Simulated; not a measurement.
Consider this model of amorphous Si$_{24}$O$_{48}$Ga.

```
GaO48Si24
1.0
   10.31837     0.00000     0.00000
    0.00000    10.31837     0.00000
    0.00000     0.00000    10.31837
Si O Ga
24 48 1
Direct
  0.96445   0.80445   0.07692
  0.84530   0.64012   0.88311
  0.96274   0.13090   0.00985
  0.73443   0.14851   0.82172
  0.20490   0.08551   0.65834
  0.48837   0.32785   0.80962
  0.68865   0.76705   0.06006
  0.20810   0.30878   0.94737
  0.45269   0.93627   0.14033
  0.95071   0.73937   0.64343
  0.14332   0.47357   0.08642
  0.96429   0.31525   0.24840
  0.11192   0.33603   0.50418
  0.21918   0.73478   0.20652
  0.35608   0.84807   0.60481
  0.85620   0.25674   0.60397
  0.18927   0.63008   0.49822
  0.78809   0.99086   0.57417
  0.07834   0.92620   0.83968
  0.68178   0.41741   0.28886
  0.53065   0.00857   0.42537
  0.64159   0.49123   0.01167
  0.35505   0.96527   0.86013
  0.56000   0.28949   0.52079
  0.21817   0.89632   0.90284
  0.60625   0.63304   0.07496
  0.59366   0.88059   0.10206
  0.54256   0.45031   0.89545
  0.01091   0.44838   0.17156
  0.85774   0.84846   0.57720
  0.81919   0.33496   0.30685
  0.72500   0.02421   0.71894
  0.07548   0.28843   0.35838
  0.12180   0.44519   0.92854
  0.86962   0.63006   0.72688
  0.97313   0.68319   0.97377
  0.04137   0.80235   0.75448
  0.46198   0.88067   0.49157
  0.19237   0.21929   0.57745
  0.19592   0.47118   0.50649
  0.74184   0.76122   0.90859
  0.08137   0.81163   0.18074
  0.29730   0.70063   0.59226
  0.55781   0.36234   0.37930
  0.48268   0.02024   0.27325
  0.34221   0.82812   0.17518
  0.32028   0.09104   0.76859
  0.33803   0.31085   0.85859
  0.41598   0.00842   0.00065
  0.64257   0.39259   0.13471
  0.71429   0.29654   0.55141
  0.21931   0.60805   0.11311
  0.97266   0.35855   0.57697
  0.48863   0.35252   0.65025
  0.78576   0.50616   0.94206
  0.58677   0.20436   0.84095
  0.68561   0.98339   0.45236
  0.83613   0.25378   0.76036
  0.23920   0.95443   0.57477
  0.98650   0.94772   0.97975
  0.24074   0.34437   0.10198
  0.88846   0.11147   0.54410
  0.22338   0.68339   0.35432
  0.96023   0.18288   0.15793
  0.70528   0.56600   0.32992
  0.07066   0.04879   0.73929
  0.04058   0.67265   0.53392
  0.10040   0.18642   0.94447
  0.42025   0.86509   0.75214
  0.82252   0.79880   0.14513
  0.49661   0.14453   0.50063
  0.80986   0.12134   0.96000
  0.64241   0.63664   0.48798
```

Method: PBE, scalar-relativistic without spin-orbit coupling (plane waves to 420 eV, PAW). Neutral PBE cell, which sets geometry, pressure and energy: sampling: a 2×2×2 Γ-centred mesh; Fermi-Dirac width 0.02 eV; collinear spin, started from a total moment of 1 μB. The usual formal charges leave 3 electrons over, so the level spacing at the Fermi energy parts defect or band states and needn't be the band gap.

A CHGNet melt-quench gave the starting glass, which DFT then relaxed. O atoms were pushed apart under 1.9 Å during the dynamics, to hinder bonds among them. The hot cell started wider than the set density and was brought back towards it in steps. It is the lowest in DFT energy of 2 quenches. It is a model cell: composition and starting density were chosen by hand, and all elements were melted together. No dispersion term was used. Its density started from a set value of 2.29 and ended at 2.29 g/cm³. Cooling (nominally 320 K/ps over its main leg) ran many orders faster than in experiment, which tends to leave more defects and strain. A cell of this size samples the disorder only roughly. The volume was held where the preparation left it.

### Question
Give the pressure, the energy against reference phases and the spacing of the highest filled and lowest empty levels.

### Answer

| Quantity | Value |
|---|---|
| Pressure on a 2×2×2 Γ-centred mesh | -0.19 GPa |
| Largest force and stress component on that mesh (the relaxation ran on the zone centre alone) | 0.17 eV/Å and 1.3 GPa |
| Energy relative to alpha cristobalite + alpha gallium (lowest mix at this level among the phases computed, not always the ambient ones) | 0.185 eV/atom |
| Level spacing at the Fermi energy on a 2×2×2 Γ-centred mesh (PBE) | within the smearing (under twice its width) |
| Net moment on a 2×2×2 Γ-centred mesh | 0.00 μB |

### Question
At PBE and the zone centre, how localised are the states just below and above the Fermi level (participation number: the atoms over which a state spreads)?

### Answer
Sampled at the zone centre alone, the cell is spin-polarised, with a net moment of 0.93 μB, unlike on the 2×2×2 mesh. The highest filled state is spread over 29.7 atoms' worth, largest on Si3, with weights by element (charge in smoothed Voronoi cells) O 0.61, Si 0.38, Ga 0.01. The lowest empty state is spread over 39.4 atoms' worth, largest on Si3, with weights by element (charge in smoothed Voronoi cells) O 0.63, Si 0.36, Ga 0.01.

The spare electrons fill defect levels or the bottom of the conduction band, and on the 2×2×2 mesh the levels at the Fermi energy are partly filled.

Bonds are counted up to Si-Si 2.60 Å, Si-O 2.06 Å, Si-Ga 2.56 Å, O-O 1.58 Å, O-Ga 2.26 Å, Ga-Ga 2.68 Å. Two cations that share two anions don't count as bonded, nor two that share one unless they lie closer than Si-Si 2.38 Å, Si-Ga 2.49 Å, Ga-Ga 2.61 Å.
